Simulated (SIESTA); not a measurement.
Input and output of a self-consistent single point for a (001) slab of Y (cut from a parent of space group no. 194; 4 atoms in the cell) (SIESTA).

Computed with GGA PBE, numerical atomic orbitals DZP, PseudoDojo PBE standard norm-conserving potentials (rewritten from UPF to PSML) in SIESTA.

The change in words: atoms moved at random. Reference geometry:
```
Y
1.0
    3.63752     0.00000     0.00000
   -1.81876     3.15018     0.00000
    0.00000     0.00000    24.73850
Y
4
Cartesian
  0.00000   0.00000  16.73849
  0.00000   0.00000  10.91280
  0.00000   2.10012   8.00001
  1.81876   1.05006  13.82570
```

Reference input (self-consistent single point, DFT, GGA PBE, numerical atomic orbitals DZP, PseudoDojo PBE standard norm-conserving potentials (rewritten from UPF to PSML)): XC.functional = GGA; XC.authors = PBE; potentials = PseudoDojo PBE standard; PAO.BasisSize = DZP; PAO.EnergyShift = 0.005 Ry; MeshCutoff = 400 Ry; kgrid.MonkhorstPack = 10 10 1; OccupationFunction = MP; OccupationMPOrder = 0; ElectronicTemperature = 2320.9 K; MaxSCFIterations = 150; SCF.Mixer.Method = Pulay. This run's input differs from it in these lines:

```diff
@@ -17,6 +17,6 @@
 %block AtomicCoordinatesAndAtomicSpecies
-     0.000000000    0.000000000   16.738489655  1
-     0.000000000    0.000000000   10.912795551  1
-    -0.000002152    2.100122383    8.000010345  1
-     1.818760152    1.050059617   13.825704449  1
+     0.000702030    0.069600121   16.647649882  1
+     0.012596719    0.012443219   10.930112501  1
+    -0.032403325    2.041582551    7.997536495  1
+     1.837860758    1.026559259   13.901701121  1
 %endblock AtomicCoordinatesAndAtomicSpecies
```

Output, abridged:

```
        iscf     Eharris(eV)        E_KS(eV)     FreeEng(eV)     dDmax    Ef(eV) dHmax(eV)
   scf:    1    -4376.848669    -4422.418188    -4422.542332  1.750973 -4.589228 24.766168
   scf:    2    -3881.017107    -4274.666992    -4274.761404  0.622671 -3.629844 71.284117
   scf:    3    -3816.900646    -4290.620870    -4290.718340  0.680284 -3.902393 75.047432
   scf:    4    -4433.868504    -4434.424712    -4434.561575  0.437880 -4.061148 10.684375
   scf:    5    -4435.881247    -4437.364244    -4437.549192  0.087106 -3.688076  3.835309
   [... 11 lines left out ...]
   scf:   17    -4437.710153    -4437.710137    -4437.888255  0.000163 -3.794165  0.000270
   scf:   18    -4437.710144    -4437.710141    -4437.888255  0.000034 -3.794189  0.000207
   scf:   19    -4437.710148    -4437.710144    -4437.888255  0.000027 -3.794205  0.000107
   scf:   20    -4437.710146    -4437.710145    -4437.888255  0.000005 -3.794207  0.000116
SCF Convergence by DM+H criterion
max |DM_out - DM_in|         :     0.0000051590
max |H_out - H_in|      (eV) :     0.0001160432
SCF cycle converged after 20 iterations

Using DM_out to compute the final energy and forces

siesta: E_KS(eV) =            -4437.7101

siesta: E_KS - E_eggbox =     -4437.7101

siesta: Atomic forces (eV/Ang):
     1    0.015875   -0.079812    0.066424
     2   -0.023168   -0.064809   -0.179039
     3    0.025893    0.045447    0.263016
     4   -0.018712    0.098975   -0.150279
   Tot   -0.000112   -0.000200    0.000121
   Max    0.263016
   Res    0.112720    sqrt( Sum f_i^2 / 3N )
   Max    0.263016    constrained

Stress tensor Voigt[x,y,z,yz,xz,xy] (kbar):        8.65        9.60        4.73        1.67        0.23        0.30
(Free)E + p*V (eV/cell)    -4439.2435
   [... lines left out ...]
siesta: FreeEng =     -4437.888255
   [... lines left out ...]

siesta: Cell volume =        283.474528 Ang**3

siesta: Pressure (static):
siesta:                Solid            Molecule  Units
siesta:          -0.00005207         -0.00004329  Ry/Bohr**3
siesta:          -0.00478083         -0.00397470  eV/Ang**3
siesta:          -7.65973413         -6.36817013  kBar

siesta: Electric dipole (a.u.)  =    0.000000    0.000000    0.012213
siesta: Electric dipole (Debye) =    0.000000    0.000000    0.031043
```

The run converged in 20 iterations. Against the reference run the free energy goes down by 1.3 meV/atom and the largest force hardly changes (0.267 to 0.268 eV/Å).

The starting cell was generated: these elements placed on a structure prototype, without a prior relaxation; it need not be a known phase or ordering of this composition. The slab is cut from that crystal, and its faces are unrelaxed. Its lattice was rescaled in the plane by a random factor within 2.5 % of one. For this run, on top of that: atoms moved at random. Values carry the incompleteness of an atom-centred basis.
